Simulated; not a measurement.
Starting geometry of a relaxation of a model of amorphous Si18Na6Ca3O42, as a machine-learned potential (CHGNet) left it. It is a model cell: composition and starting density were chosen by hand, and all elements were melted together.

```
CELL_PARAMETERS angstrom
      9.97316     0.00000     0.00000
      0.00000     9.97316     0.00000
      0.00000     0.00000     9.97316
ATOMIC_POSITIONS crystal
  Si 0.33344 0.79995 0.34693
  Si 0.17731 0.54247 0.82475
  Si 0.25836 0.83669 0.06954
  Si 0.21590 0.11881 0.09612
  Si 0.13730 0.30940 0.30841
  Si 0.16296 0.59965 0.22441
  Si 0.88077 0.52036 0.93101
  Si 0.53195 0.36102 0.49622
  Si 0.70112 0.13103 0.60166
  Si 0.73136 0.05757 0.88610
  Si 0.87634 0.66039 0.20573
  Si 0.93461 0.11717 0.39096
  Si 0.11591 0.92473 0.54890
  Si 0.30380 0.81812 0.75938
  Si 0.25512 0.34959 0.60440
  Si 0.54958 0.84880 0.57040
  Si 0.73103 0.60898 0.47550
  Si 0.82008 0.95836 0.14423
  Na 0.03196 0.22034 0.79881
  Na 0.34974 0.10650 0.46340
  Na 0.66055 0.37537 0.82159
  Na 0.34936 0.25485 0.88109
  Na 0.59504 0.77044 0.99464
  Na 0.92277 0.26459 0.08206
  Ca 0.55221 0.16141 0.16051
  Ca 0.83539 0.75888 0.74019
  Ca 0.06953 0.60004 0.53116
  O  0.27244 0.64475 0.34299
  O  0.12440 0.20971 0.00494
  O  0.04860 0.06866 0.50056
  O  0.88319 0.53550 0.10093
  O  0.32834 0.83935 0.92100
  O  0.59278 0.00692 0.57768
  O  0.91819 0.01398 0.26714
  O  0.37149 0.11450 0.05947
  O  0.85747 0.56596 0.56304
  O  0.87673 0.36620 0.89163
  O  0.22264 0.67913 0.73322
  O  0.66451 0.96932 0.17837
  O  0.21845 0.89249 0.41906
  O  0.79543 0.11477 0.73511
  O  0.18153 0.36569 0.45447
  O  0.62752 0.17072 0.93651
  O  0.26531 0.20427 0.66418
  O  0.18567 0.68989 0.09144
  O  0.85499 0.04546 0.00486
  O  0.75267 0.60530 0.87784
  O  0.00551 0.81362 0.57890
  O  0.28977 0.47739 0.91161
  O  0.61377 0.49809 0.46120
  O  0.40187 0.42130 0.58183
  O  0.86842 0.80038 0.12292
  O  0.14552 0.44505 0.68780
  O  0.69348 0.90545 0.84809
  O  0.75977 0.65529 0.31920
  O  0.61907 0.27332 0.61216
  O  0.46904 0.82137 0.43088
  O  0.02323 0.59155 0.87041
  O  0.21553 0.17508 0.26037
  O  0.37111 0.83859 0.19200
  O  0.79377 0.13854 0.46794
  O  0.15883 0.43794 0.20801
  O  0.01946 0.64711 0.29286
  O  0.15752 0.95975 0.09639
  O  0.67718 0.74709 0.56046
  O  0.21962 0.93578 0.68013
  O  0.97791 0.26445 0.32470
  O  0.49963 0.26428 0.37240
  O  0.45452 0.80779 0.69594
```

Computed with PBE, scalar-relativistic without spin-orbit coupling (plane waves to 420 eV, PAW). Sampling: the zone centre alone; Fermi-Dirac width 0.02 eV; no spin polarisation. The cell may change its volume and shape.

Cut-offs for bonds: Si-Si 2.60 Å, Si-Na 3.05 Å, Si-Ca 3.16 Å, Si-O 1.92 Å, Na-Na 3.65 Å, Na-Ca 3.76 Å, Na-O 2.90 Å, Ca-Ca 3.87 Å, Ca-O 2.90 Å, O-O 1.58 Å. Two cations that share two anions don't count as bonded, nor two that share one unless they lie closer than Si-Si 2.38 Å, Si-Na 2.96 Å, Si-Ca 3.07 Å, Na-Na 3.55 Å, Na-Ca 3.66 Å, Ca-Ca 3.77 Å.

Problem. What does the relaxation do?

Solution. The energy falls by 9 meV/atom in 18 steps, and the largest force component goes from 0.34 to 0.026 eV/Å. The calculation finished and met its thresholds. The volume changes by +2.6 %, to 1017.7 Å³ (the energy change holds a step of up to some meV/atom where a fresh plane-wave basis is taken at the new cell). Stress components of up to 0.0 GPa stay. Mean coordination at one set of cut-offs (metal atoms count anions alone where O, N, F or Cl are present): Si 4.06 to 4.06 (the excess over 4 is one close Si-Na contact, not a fifth oxygen), Na 4.50 to 4.33, Ca 5.67 to 5.00, O 2.76 to 2.69.

Problem. How do the atoms move (Å, apart from the cell's own change and a common shift)?

Solution. 
```csv
atom,dx,dy,dz
O69,-0.23,0.33,-0.13
Na21,0.36,-0.15,-0.01
Na23,0.19,0.02,0.31
O66,-0.30,0.07,0.06
O65,-0.26,-0.17,0.06
O43,0.20,0.03,0.18
O33,0.11,-0.12,-0.21
O34,-0.03,0.20,-0.15
O46,0.03,-0.20,-0.15
O32,-0.22,0.05,-0.05
O50,0.12,-0.20,0.02
Na22,-0.11,0.19,0.04
O47,0.17,0.04,0.14
O37,0.22,0.05,-0.01
Na19,0.22,0.01,-0.03
Si14,-0.17,0.12,-0.06
Ca25,-0.07,-0.21,-0.01
Ca27,-0.17,-0.04,0.12
O49,-0.02,0.21,0.04
O52,0.15,-0.02,0.14
O41,-0.14,-0.13,-0.06
O56,-0.13,-0.14,0.03
O64,0.03,0.08,0.15
O31,0.16,0.00,0.06
Na24,0.01,-0.16,-0.07
Ca26,-0.17,0.01,-0.01
O36,-0.13,0.02,0.10
Si7,0.16,0.04,0.03
O54,-0.15,-0.03,0.05
O45,-0.11,0.09,0.06
Si11,0.10,-0.02,0.11
O63,0.00,-0.05,0.14
O39,0.11,-0.09,-0.02
Si2,0.05,0.13,-0.02
Si16,-0.09,-0.02,-0.10
Si17,-0.07,-0.10,0.06
O57,-0.03,-0.05,-0.12
O53,0.11,0.06,0.03
O68,0.06,-0.11,-0.04
O38,0.01,0.07,-0.10
Si9,-0.05,-0.09,-0.07
O61,0.04,0.11,-0.02
Si13,-0.12,-0.02,-0.01
O30,-0.09,-0.05,-0.06
Si8,0.02,-0.11,-0.02
O67,0.10,0.06,0.03
O58,0.06,0.09,-0.02
O59,0.08,0.08,0.01
O35,-0.01,-0.02,-0.11
O42,-0.01,0.11,-0.02
O44,-0.01,0.06,-0.09
O55,0.04,-0.07,0.06
O51,0.01,-0.02,-0.10
Si15,0.04,0.06,-0.07
Si3,-0.08,0.04,0.03
O60,-0.05,-0.04,-0.06
Si10,-0.03,-0.08,0.02
Si18,0.07,-0.04,-0.03
Si12,0.02,0.07,-0.04
O48,-0.08,-0.01,-0.02
Si5,0.03,0.06,-0.02
O29,0.07,0.01,0.02
O40,0.03,-0.02,0.06
O62,0.02,0.04,-0.05
Si4,0.06,0.03,0.00
Si1,-0.03,-0.05,-0.01
Na20,-0.03,-0.02,-0.04
Si6,-0.02,0.02,0.03
O28,-0.04,-0.01,-0.01
```
